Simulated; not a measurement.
NaMgF3, pressure series

Base system: NaMgF₃ in the cubic perovskite structure (space group Pm-3m, No. 221; a = 3.9551 Å; a cell from a computed database, its experimental status unchecked).

Cell and atoms are relaxed at each pressure.

Computed with PBE (plane waves to 420 eV, PAW, without spin-orbit coupling).

```csv
pressure (GPa),volume per atom (Å³/atom)
-2,12.759
-1,12.557
0,12.373
3,11.891
7,11.375
15,10.598
30,?
50,8.777
100,7.544
```

Task: Fit the third-order Birch–Murnaghan form P(V) = (3B₀/2)[(V₀/V)^(7/3) − (V₀/V)^(5/3)]·[1 + (3/4)(B₀′ − 4)((V₀/V)^(2/3) − 1)] (squares taken in P) to the rows shown and predict the withheld row.

Result: Least squares on the printed values gives V₀ = 12.372 Å³/atom, B₀ = 69.8 GPa, B₀′ = 4.2; this predicts 9.623 Å³/atom, and the run gives 9.622 Å³/atom, in agreement.

Load acts through the strain it causes; cell and atoms are relaxed under it. Stability against distortions was not tested. No other phases were tried under pressure. Many cubic perovskites are stable only at high temperature; tilts and polar distortions were not tested.

The program is a quantum-chemistry and plane-wave code.
